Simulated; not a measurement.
For TiSi (model structure, started from the rocksalt type, Fm-3m, No. 225, 2 atoms in the cell), PBEsol (PAW) gives:

| Quantity | Result |
|---|---|
| lattice parameter a | 5.037 Å |
| enthalpy of formation | -0.490 eV/atom |

Q: What does r²SCAN (plane waves, PAW) give for the same quantities?

A: 
- lattice constant a: 5.089 Å (increases by 1.0 %)
- formation enthalpy: -0.465 eV/atom (moves by +0.025 eV/atom)

Changes are worked out from the printed values.

Unless a cell is named, each level is at its own relaxed cell (PBEsol 15.98, r²SCAN 16.47 Å³/atom).

The crystal itself was run without spin with PBEsol, r²SCAN; a magnetic state was not tried in these runs.

The program's density-functional and Hartree–Fock values are scalar-relativistic unless marked +SOC, with PAW data made under PBE.

A model structure was made by putting elements into a prototype or built by hand; it is no filed structure, need not be a known phase, and can be a saddle point held by its symmetry.
